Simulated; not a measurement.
SnO2, pressure series

The parent structure is SnO2 in the rutile structure (space group P4_2/mnm, No. 136; a = 4.828 Å, c = 3.238 Å).

Cell and atoms are relaxed at each pressure.

Calculations: PBE/PAW, scalar-relativistic without spin-orbit coupling.

Notes on the quantities. band gap: an upper bound: an edge found on the path is not a true extremum; the base alone.

```csv
case,band gap,density
base,0.68 eV,6.63 g/cm³
pressure −2 GPa,0.57 eV,6.55 g/cm³
pressure −1 GPa,0.62 eV,6.59 g/cm³
pressure 1.8 GPa,0.78 eV,6.70 g/cm³
pressure 4.2 GPa,0.91 eV,6.79 g/cm³
pressure 9 GPa,1.15 eV,6.95 g/cm³
pressure 18 GPa,1.58 eV,7.22 g/cm³
pressure 30 GPa,2.08 eV,7.54 g/cm³
pressure 45 GPa,2.64 eV,7.88 g/cm³
pressure 60 GPa,3.14 eV,8.18 g/cm³
```

Load acts through the strain it causes; cell and atoms are relaxed under it. Whether these cells are dynamically stable was not tested. Every cell keeps the rutile symmetry. Real SnO2 turns to a CaCl2-type and then to denser phases under pressure, so the rows at the highest pressures describe hypothetical rutile SnO2. Those competing phases were not computed.
